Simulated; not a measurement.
A working input for Sb2S3 (Pnma, 20 atoms in the cell) (DFT, PBE, plane waves, PAW files):

Input:
```yaml
# Sb2S3
crystal:
  lattice:
    - [11.883901, 0.000000, 0.000000]
    - [0.000000, 3.872028, 0.000000]
    - [0.000000, 0.000000, 11.447847]
  atoms:
    - { symbol: Sb, position_ang: [10.188663, 2.904021, 5.329889] }
    - { symbol: Sb, position_ang: [1.695238, 0.968007, 6.117958] }
    - { symbol: Sb, position_ang: [7.637189, 0.968007, 11.053812] }
    - { symbol: Sb, position_ang: [4.246712, 2.904021, 0.394035] }
    - { symbol: Sb, position_ang: [11.491019, 0.968007, 1.981393] }
    - { symbol: Sb, position_ang: [0.392882, 2.904021, 9.466454] }
    - { symbol: Sb, position_ang: [6.334832, 2.904021, 7.705317] }
    - { symbol: Sb, position_ang: [5.549069, 0.968007, 3.742530] }
    - { symbol: S, position_ang: [10.409465, 2.904021, 0.703699] }
    - { symbol: S, position_ang: [1.474436, 0.968007, 10.744148] }
    - { symbol: S, position_ang: [7.416386, 0.968007, 6.427623] }
    - { symbol: S, position_ang: [4.467515, 2.904021, 5.020224] }
    - { symbol: S, position_ang: [0.576845, 2.904021, 4.341367] }
    - { symbol: S, position_ang: [11.307056, 0.968007, 7.106480] }
    - { symbol: S, position_ang: [5.365106, 0.968007, 10.065291] }
    - { symbol: S, position_ang: [6.518795, 2.904021, 1.382556] }
    - { symbol: S, position_ang: [3.568141, 0.968007, 2.158492] }
    - { symbol: S, position_ang: [8.315760, 2.904021, 9.289355] }
    - { symbol: S, position_ang: [2.373809, 2.904021, 7.882415] }
    - { symbol: S, position_ang: [9.510092, 0.968007, 3.565432] }
kpoints:
  mp_grid: { grid: [1, 3, 1] }
hamiltonian:
  xc: pbe
  pseudopotentials: { paw: { folder: ./paw }, kind: paw }
scf:
  occupations: { method: fixed }
output:
  forces: true
  eigenvalues: true
  stress: true
```

The run converged in 10 iterations: free energy E − TS (on the zero of these files) -62706.5016 eV; top of the valence band (on the code's own zero) 6.25 eV; gap on the k-point mesh 1.56 eV; pressure 0.04 GPa; largest force (vector length) 0.122 eV/Å. Each of these slips is then made, one at a time:

(1)
```diff
+  max_iter: 3
```

(2)
```diff
-  occupations: { method: fixed }
+  occupations: { method: gaussian, width: 1.0 }
```

**Question.** Predict the outcome of each change.

**Answer.** 
(1) An iteration limit that is too low. The run ended unconverged after 3 iterations.
```
did not converge after 3 iterations: dr2 = 7.25e-2 (threshold 1.00e-7), under the density mixer `msr1`, which `scf.mixing.algorithm: auto` chose by the deck's other keys (type `scf.mixing.algorithm: msr1` to keep it); at k-index 0, counted from 0 in this SCF's own list of k-points, the highest band that the last eigensolve's fill by count filled, 6 [...]
```

(2) A smearing width that is far too large. The run converged in 9 iterations without an error; against the sound input the free energy falls by 17.9 meV/atom, the pressure goes from 0.04 to 0.24 GPa and the largest force goes from 0.122 to 0.176 eV/Å.

The starting cell comes from a database of computed structures (which also holds hypothetical and non-ambient phases and stackings), without a prior relaxation at this level. Its lattice was rescaled by a random factor within 2.5 % of one. Spin-orbit coupling is off. The program's pressure includes its estimate of the finite-basis (Pulay) stress.

Left out of this page: 3 runs of the series outside the window shown, repeating another row's setting, or not comparable; 1 run of the series stopped by limits of time or memory.
